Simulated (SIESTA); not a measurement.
SIESTA run on BPO4 (I-4, 6 atoms in the cell): self-consistent single point

Method: GGA PBEsol, numerical atomic orbitals DZP, PseudoDojo PBEsol standard norm-conserving potentials (rewritten from UPF to PSML) (SIESTA).

Input:

```
# files in the folder: B.psml P.psml O.psml (PseudoDojo PBEsol standard)
SystemName  BPO4
SystemLabel bpo4

NumberOfAtoms                6
NumberOfSpecies              3
%block ChemicalSpeciesLabel
  1 5 B
  2 15 P
  3 8 O
%endblock ChemicalSpeciesLabel
LatticeConstant              1.0 Ang
%block LatticeVectors
    -2.130002000    2.130002000    3.262593000
     2.130002000   -2.130002000    3.262593000
     2.130002000    2.130002000   -3.262593000
%endblock LatticeVectors
AtomicCoordinatesFormat      Fractional
%block AtomicCoordinatesAndAtomicSpecies
     0.250000000    0.750000000    0.500000000  1
     0.000000000    0.000000000    0.000000000  2
     0.265340000    0.384820000    0.396800000  3
     0.615180000    0.011980000    0.880520000  3
     0.988020000    0.868540000    0.603200000  3
     0.131460000    0.734660000    0.119480000  3
%endblock AtomicCoordinatesAndAtomicSpecies

XC.functional                GGA
XC.authors                   PBEsol
PAO.BasisSize                DZP
PAO.EnergyShift              0.005 Ry
MeshCutoff                   400 Ry
%block kgrid.MonkhorstPack
    6   0   0  0.0
    0   6   0  0.0
    0   0   6  0.0
%endblock kgrid.MonkhorstPack
OccupationFunction           FD
ElectronicTemperature        10 K

MaxSCFIterations             150
SCF.Mixer.Method             Broyden
SCF.Mixer.Weight             0.2
SCF.Mixer.History            8
SCF.DM.Tolerance             1.0E-05
Diag.ParallelOverK           true
WriteForces                  true
```

Output, abridged:

```
reinit: Reading from file input.fdf

reinit: System Name: BPO4
reinit: System Label: bpo4

coor:   Atomic-coordinates input format  =     Fractional

siesta: Atomic coordinates (Bohr) and species
siesta:      4.02512   0.00000   3.08270  1        1
siesta:      0.00000   0.00000   0.00000  2        2
siesta:      2.07809   1.11625   1.56207  3        3
siesta:      1.11625   5.97215  -1.56207  3        4
siesta:      1.94703   2.90887   7.72747  3        5
siesta:      2.90887  -1.94703   4.60334  3        6

siesta: System type = bulk

initatomlists: Number of atoms, orbitals, and projectors:      6    78    78

siesta: ******************** Simulation parameters ****************************
redata: Spin configuration                          = none
redata: Time-Reversal Symmetry                      = T
redata: Number of Atomic Species                    =        3
redata: Mesh Cutoff                                 =   400.0000 Ry
redata: Net charge of the system                    =     0.0000 |e|
redata: Min. number of SCF Iter                     =        0
redata: Max. number of SCF Iter                     =      150
redata: SCF convergence failure will abort job
redata: SCF mix quantity                            = Hamiltonian
redata: Mix DM or H after convergence               =   F
redata: Recompute H after scf cycle                 =   F
redata: Mix DM in first SCF step                    =   T
redata: No kicks to SCF
redata: DM Mixing Weight for Kicks                  =     0.5000
redata: Require Harris convergence for SCF          =   F
redata: Harris energy tolerance for SCF             =     0.000100 eV
redata: Require DM convergence for SCF              =   T
redata: DM tolerance for SCF                        =     0.000010
redata: Require EDM convergence for SCF             =   F
redata: EDM tolerance for SCF                       =     0.001000 eV
redata: Require H convergence for SCF               =   T
redata: Hamiltonian tolerance for SCF               =     0.001000 eV
redata: Require (free) Energy convergence for SCF   =   F
redata: (free) Energy tolerance for SCF             =     0.000100 eV
redata: Using DFT-D3 dispersion                     =   F
redata: Using Saved Data (generic)                  =   F
redata: Method of Calculation                       = Diagonalization
redata: Electronic Temperature                      =    10.0000 K
redata: Number of TDED substeps                     =        3
redata: Dynamics option                             = Single-point calculation
redata: Save all siesta data in one NC              =   F
redata: ***********************************************************************

%block SCF.Mixers
  Broyden
%endblock SCF.Mixers

%block SCF.Mixer.Broyden
  # Mixing method
  method broyden

  # Mixing options
  weight 0.2000
  weight.linear 0.2000
  weight.prime 0.2000
  history 8
%endblock SCF.Mixer.Broyden

DM_history_depth set to one: no extrapolation allowed by default for geometry relaxation
Size of DM history Fstack: 1
Total number of electrons:    32.000000
Total ionic charge:    32.000000

* ProcessorY, Blocksize:    1  64

* Orbital distribution balance (max,min):    78    78

k-point displ. along   1 input, could be:     0.00    0.50
k-point displ. along   2 input, could be:     0.00    0.50
k-point displ. along   3 input, could be:     0.00    0.50
 Kpoints in:          144 . Kpoints trimmed:          132

siesta: k-grid: Number of k-points = 132
siesta: k-points from Monkhorst-Pack grid
siesta: k-cutoff (effective) =    12.780 Ang
siesta: k-point supercell and displacements
siesta: k-grid:     6     0     0      0.000
siesta: k-grid:     0     6     0      0.000
siesta: k-grid:     0     0     6      0.000

diag: Algorithm                                     = D&C
diag: Parallel over k                               =   F
diag: Use parallel 2D distribution                  =   F
diag: Parallel block-size                           = 64
diag: Parallel distribution                         =     1 x     1
diag: Used triangular part                          = Lower
diag: Absolute tolerance                            =  0.100E-15
diag: Orthogonalization factor                      =  0.100E-05
diag: Memory factor                                 =  1.0000

superc: Internal auxiliary supercell:     5 x     5 x     5  =     125
superc: Number of atoms, orbitals, and projectors:    750   9750   9750

                        Single-point calculation

superc: Internal auxiliary supercell:     5 x     5 x     5  =     125
superc: Number of atoms, orbitals, and projectors:    750   9750   9750

outcell: Unit cell vectors (Ang):
       -2.130002    2.130002    3.262593
        2.130002   -2.130002    3.262593
        2.130002    2.130002   -3.262593

outcell: Cell vector modules (Ang)   :    4.440533    4.440533    4.440533
outcell: Cell angles (23,13,12) (deg):    122.6720    122.6720     85.4312
outcell: Cell volume (Ang**3)        :     59.2083
new_DM -- step:     1
Initializing Density Matrix...

Attempting to read DM from file... Failed...
DM filled with atomic data:

InitMesh: MESH = 48 x 48 x 40 = 92160
InitMesh: Mesh cutoff (required, used) =   400.000   402.971 Ry

stepf: Fermi-Dirac step function

        iscf     Eharris(eV)        E_KS(eV)     FreeEng(eV)     dDmax    Ef(eV) dHmax(eV)
   scf:    1    -2036.045448    -2061.583526    -2061.583526  1.550181 -6.218253  5.327044
   scf:    2    -2066.670307    -2064.373830    -2064.373830  0.086250 -5.774313  2.818492
   scf:    3    -2065.908052    -2065.483136    -2065.483136  0.106899 -5.316386  0.116095
   scf:    4    -2065.487342    -2065.485984    -2065.485984  0.006296 -5.321818  0.059539
   scf:    5    -2065.488392    -2065.487381    -2065.487381  0.002516 -5.302524  0.029350
   scf:    6    -2065.487519    -2065.487480    -2065.487480  0.001901 -5.294722  0.011483
   [... 2 lines left out ...]
   scf:    9    -2065.487507    -2065.487503    -2065.487503  0.000195 -5.292829  0.004510
   scf:   10    -2065.487507    -2065.487505    -2065.487505  0.000222 -5.292828  0.000749
   scf:   11    -2065.487506    -2065.487505    -2065.487505  0.000054 -5.292676  0.000247
   scf:   12    -2065.487505    -2065.487505    -2065.487505  0.000023 -5.292611  0.000142
   scf:   13    -2065.487505    -2065.487505    -2065.487505  0.000010 -5.292592  0.000111

SCF Convergence by DM+H criterion
max |DM_out - DM_in|         :     0.0000097344
max |H_out - H_in|      (eV) :     0.0001111547
SCF cycle converged after 13 iterations

Using DM_out to compute the final energy and forces

siesta: E_KS(eV) =            -2065.4875

siesta: E_KS - E_eggbox =     -2065.4875

siesta: Atomic forces (eV/Ang):
     1    0.000297   -0.000144   -0.000272
     2    0.000267    0.000295    0.000557
     3    1.035846    1.543937    0.726401
     4    1.546532   -1.037257   -0.727415
     5   -1.037390   -1.544491    0.726617
     6   -1.545247    1.037518   -0.726137
   Tot    0.000305   -0.000141   -0.000249
   Max    1.546532
   Res    0.941697    sqrt( Sum f_i^2 / 3N )
   Max    1.546532    constrained

Stress tensor Voigt[x,y,z,yz,xz,xy] (kbar):     -205.44     -205.29     -192.16       -0.05        0.14        0.05
(Free)E + p*V (eV/cell)    -2058.0610
Target enthalpy (eV/cell)    -2065.4875

siesta: Program's energy decomposition (eV):
siesta: Ebs     =      -514.482796
siesta: Eions   =      3153.345452
siesta: Ena     =       546.664037
siesta: Ekin    =      1378.044123
siesta: Enl     =      -274.755400
siesta: Eso     =         0.000000
siesta: Edftu   =         0.000000
siesta: DEna    =       -15.121225
siesta: DUscf   =         2.246488
siesta: DUext   =         0.000000
siesta: Ex      =      -505.956694
siesta: Ec      =       -43.263382
siesta: Exc     =      -549.220076
siesta: Eharris =     -2065.487505
siesta: Etot    =     -2065.487505
siesta: FreeEng =     -2065.487505

siesta: Atomic forces (eV/Ang):
siesta:      1    0.000297   -0.000144   -0.000272
siesta:      2    0.000267    0.000295    0.000557
siesta:      3    1.035846    1.543937    0.726401
siesta:      4    1.546532   -1.037257   -0.727415
siesta:      5   -1.037390   -1.544491    0.726617
siesta:      6   -1.545247    1.037518   -0.726137
siesta: ----------------------------------------
siesta:    Tot    0.000305   -0.000141   -0.000249

siesta: Stress tensor (static) (eV/Ang**3):
siesta:    -0.128229    0.000027    0.000089
siesta:     0.000029   -0.128130   -0.000030
siesta:     0.000089   -0.000030   -0.119934

siesta: Cell volume =         59.208344 Ang**3

siesta: Pressure (static):
siesta:                Solid            Molecule  Units
siesta:           0.00136611          0.00166061  Ry/Bohr**3
siesta:           0.12543064          0.15247008  eV/Ang**3
siesta:         200.96203306        244.28400423  kBar
```

The run converged in 13 iterations.

The starting cell comes from a database of computed structures (which also holds hypothetical and non-ambient phases and stackings), without a prior relaxation at this level. Its lattice was rescaled by a random factor within 2.5 % of one. Values carry the incompleteness of an atom-centred basis. With a pressure of about 20 GPa the cell is away from its equilibrium volume at this level. Forces in this geometry exceed 1 eV/Å.
